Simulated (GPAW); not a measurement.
A self-consistent single point of the (001) slab of Al2Au (cut from a parent of space group no. 225; 6 atoms in the cell) with GPAW.

Method: PBEsol, GPAW PAW datasets PBEsol (made by gpaw-setup) (plane waves; GPAW).

```
CELL_PARAMETERS angstrom
      4.22217     0.00000     0.00000
     -4.22217     4.22217     0.00000
      0.00000     0.00000    20.50350
ATOMIC_POSITIONS crystal
  Al 0.50000 0.00000 0.53661
  Al 0.50000 0.50000 0.53661
  Al 0.50000 0.50000 0.39018
  Al 0.50000 0.00000 0.39018
  Au 0.00000 0.00000 0.60982
  Au 0.00000 0.50000 0.46339
```

Reference input (self-consistent single point, DFT PBE, plane waves, GPAW PAW datasets PBE (gpaw-data 1.0.1)): mode = pw; ecut = 600 eV; xc = PBE; kpts = 10 10 1; mesh shift (steps) = 0 0 0; occupations.name = fermi-dirac; occupations.width = 0.1 eV; nbands = -10; symmetry.symmorphic = false; symmetry.tolerance = 0.0005; maxiter = 120. This run's input differs from it in these lines:

```diff
@@ -17,3 +17,3 @@
 calc = GPAW(mode=PW(600),
-            xc='PBE',
+            xc='PBEsol',
             kpts={'size': (10, 10, 1), 'gamma': True},
```

Its files differ too (potentials: GPAW PAW datasets PBEsol (made by gpaw-setup)).

The program printed (abridged):

```
     iter     time        total  log10-change:
                         energy   eigst   dens
iter:   1 --:--:--   -26.067170
iter:   2 --:--:--   -24.879641   -1.23  -0.97
iter:   3 --:--:--   -24.140794   -1.81  -1.02
iter:   4 --:--:--   -23.085352   -0.75  -1.07
iter:   5 --:--:--   -23.084875   -1.82  -1.35
iter:   6 --:--:--   -22.964932   -2.18  -1.63
iter:   7 --:--:--   -22.924928   -2.47  -1.95
iter:   8 --:--:--   -22.918104   -3.16  -2.08
iter:   9 --:--:--   -22.915909c  -3.70  -2.19
iter:  10 --:--:--   -22.916853c  -3.47  -2.33
iter:  11 --:--:--   -22.916948c  -4.18  -2.63
iter:  12 --:--:--   -22.915001c  -4.01  -2.67
iter:  13 --:--:--   -22.914642c  -4.04  -2.89
   [... 6 lines left out ...]
iter:  20 --:--:--   -22.914643c  -6.33  -3.83
iter:  21 --:--:--   -22.914641c  -6.39  -3.87
iter:  22 --:--:--   -22.914642c  -7.01  -3.90
iter:  23 --:--:--   -22.914650c  -6.65  -3.91
iter:  24 --:--:--   -22.914647c  -7.18  -4.11c
iter:  25 --:--:--   -22.914646c  -7.78c -4.40c
Converged after 25 iterations.

Dipole moment: (0.000000, -0.000000, 0.007972) |e|*Ang

Energy contributions relative to reference atoms: (reference = -1059271.822352)

Kinetic:        -22.840407
Potential:      +20.716338
External:        +0.000000
XC:             -21.151101
Entropy (-ST):   -0.085202
Local:           +0.403125
SIC:             +0.000000
--------------------------
Free energy:    -22.957247
Extrapolated:   -22.914646

Showing only first 2 kpts
 Kpt  Band  Eigenvalues  Occupancy
  0    15     -1.27021    1.98313
  0    16      0.35495    0.00002
  0    17      0.83837    0.00000
  0    18      0.92697    0.00000

  1    15     -1.17389    1.95639
  1    16     -0.20704    0.00566
  1    17      0.06469    0.00037
  1    18      1.34420    0.00000

Fermi level: -0.79353

No gap
   [... lines left out ...]
  0 Al    0.00000    0.00000    0.55016
  1 Al   -0.00000    0.00000    0.55016
  2 Al    0.00000    0.00000   -0.12557
  3 Al    0.00000    0.00000   -0.12557
  4 Au    0.00000    0.00000   -1.06188
  5 Au    0.00000    0.00000    0.21923

Stress tensor:
     0.004702     0.000000     0.000000
     0.000000     0.004702     0.000000
     0.000000     0.000000     0.003233
Stress (GPa, Voigt): [0.7533 0.7533 0.5179 0.     0.     0.    ]
```

The run converged in 25 iterations. GPAW prints stress with tension positive. Against the reference run the largest force goes from 0.720 to 1.062 eV/Å.

The starting cell comes from a database of computed structures (which also holds hypothetical and non-ambient phases and stackings), without a prior relaxation at this level. The slab is cut from that crystal, and its faces are unrelaxed. Its lattice was rescaled in the plane by a random factor within 2.5 % of one. The two faces of this cut differ, and no dipole correction was used. Forces in this geometry exceed 1 eV/Å.

Cost on one core of a shared machine: roughly 5 min.
